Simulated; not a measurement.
Consider KTaO₃ in the cubic perovskite structure (space group Pm-3m, No. 221; a = 4.024 Å). Axes: x, y, z lie along the cube axes.

Level of theory: PBE (PAW; 420 eV plane waves; no spin-orbit coupling).

Strains are applied to the cell and any free atomic positions relax; under biaxial strain the out-of-plane vector relaxes too.

One change was made to it. Results:

| quantity | base | after |
|---|---|---|
| pressure (mean of the normal stresses, compression positive) | 0.1 kbar | 11.8 kbar |
| smallest direct gap | 2.78 eV | 2.77 eV |

Task: Which change produced these results?
A. biaxial strain −1.00 %, plane normal [111], relaxed out of plane
B. biaxial strain −2.00 %, plane normal [111], relaxed out of plane
C. biaxial strain −0.50 %, plane normal [111], relaxed out of plane
D. biaxial strain −2.50 %, plane normal [111], relaxed out of plane
E. biaxial strain −1.50 %, plane normal [111], relaxed out of plane

Result: C, biaxial strain −0.50 %, plane normal [111], relaxed out of plane. For comparison, the pressure in the other runs: biaxial strain −1.50 %, plane normal [111], relaxed out of plane gives 36.0 kbar; biaxial strain −1.00 %, plane normal [111], relaxed out of plane gives 23.8 kbar; biaxial strain −2.00 %, plane normal [111], relaxed out of plane gives 48.5 kbar; biaxial strain −2.50 %, plane normal [111], relaxed out of plane gives 61.3 kbar.

With Ta present, leaving out spin-orbit coupling can change the band edges. Stability against distortions was not tested.
